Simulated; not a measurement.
GaAs held on (001) GaP takes an in-plane strain of -4.16 % and relaxes by +3.37 % along the normal; a/√2 of the free crystal is 4.064 Å.

Level of theory: PBE (plane waves to 420 eV, PAW). Scalar-relativistic, without spin–orbit coupling. Its k-point mesh 8×8×5, Fermi–Dirac width 0.01 eV.

Q: Find the Poisson ratio that this response implies and the critical thickness by Matthews and Blakeslee for 60° dislocations in a single layer, h = b (1 − ν/4) [ln(h/b) + 1] / [4π f (1 + ν)].

A: ε⊥/ε∥ = −2ν/(1 − ν) gives ν = 0.29 (an average over this finite strain, with about 0.1 % of mesh error in the strains). With b = a/√2 = 4.06 Å and f = 0.0416, iteration ends at h ≈ 11 Å. The formula is an equilibrium bound; grown layers often stay strained beyond it.
